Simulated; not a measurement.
**PbSe: biaxial strain −1.25 %, plane normal [111], relaxed out of plane**

Base system: PbSe in the rock salt structure (space group Fm-3m, No. 225; a = 6.1016 Å). Axes: x, y, z lie along the cube axes.

The change: compressive biaxial strain of 1.25 % in the plane normal to [111], as in epitaxy on a mismatched substrate; the out-of-plane cell vector and the atoms relax.

All numbers come from PBEsol/PAW, without spin-orbit coupling. k-mesh 9×9×9 (Γ-centred); smearing 0.05 eV (Fermi–Dirac).

The volume per atom falls by 0.329 Å³ (28.39 Å³ → 28.07 Å³) and the space group becomes R-3m (No. 166) (base: Fm-3m (No. 225)). The shortest interatomic distance falls by 0.0114 Å (3.051 Å → 3.039 Å) and the energy increases by 2.1 meV/atom. The pressure (mean of the normal stresses, compression positive) goes from zero to 0.6 GPa and the band gap goes from 0.17 eV to zero. The out-of-plane strain amounts to +1.36 % (rough) and the mean in-plane stress (compression positive) comes out as +0.9 GPa (rough).

Final structure (turned so that z lies along the plane normal):

```
CELL_PARAMETERS angstrom
      4.26055     0.00000     0.00000
      2.13028     3.68975     0.00000
      2.13028    -1.22992     3.57059
ATOMIC_POSITIONS crystal
  Pb 0.00000 0.00000 0.00000
  Se 0.00000 0.50000 0.50000
```

A case with no gap was solved on a k-mesh chosen for an insulator, which is coarse for it. Without a gap, meshes like the base's 9×9×9 leave anisotropic stresses uncertain by several tenths of a GPa, and small strain energies with them. Spin-orbit coupling, missing from the scalar runs, can matter with Pb. No phonon test of stability was made. All final runs are without spin polarisation. A zero or small gap of PbSe can be the functional's error rather than a property of the material.
